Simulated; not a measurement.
The structure below was relaxed with plane-wave PAW DFT at the r2SCAN level (unnamed code 500 eV), spin-orbit coupling left out.

```
TaC2
1.0
    0.00000     2.56911     2.56911
    2.56911     0.00000     2.56911
    2.56911     2.56911     0.00000
Ta C
1 2
Direct
  0.00000   0.00000   0.00000
  0.25000   0.25000   0.25000
  0.75000   0.75000   0.75000
```

Question: Find the space group and the Wyckoff positions.

Answer: Space group Fm-3m (No. 225); a = b = c = 5.138 Å, α = β = γ = 90.00°

```json
[
 {"atom": "Ta", "site": "4a", "symmetry": "m-3m", "x": "0.0000", "y": "0.0000", "z": "0.0000"},
 {"atom": "C", "site": "8c", "symmetry": "-43m", "x": "0.2500", "y": "0.2500", "z": "0.2500"}
]
```

Question: Describe the coordination.

Answer: The crystal has 12 atoms in its conventional cell. Lattice parameters: a = b = c = 5.138 Å, α = β = γ = 90.00°. Ta is coordinated by 8 C at 2.225 Å (cubic). C is coordinated by 4 Ta at 2.225 Å (tetrahedral). (Neighbours: up to the widest gap in distance over summed covalent radii, below 1.35, at either atom; cation-cation and far metal-metal contacts left out.)

A substituted structure can be a hypothetical phase: it was relaxed in the symmetry of its start and not tested for stability. No spin polarisation for TaC2 (odd electron count).
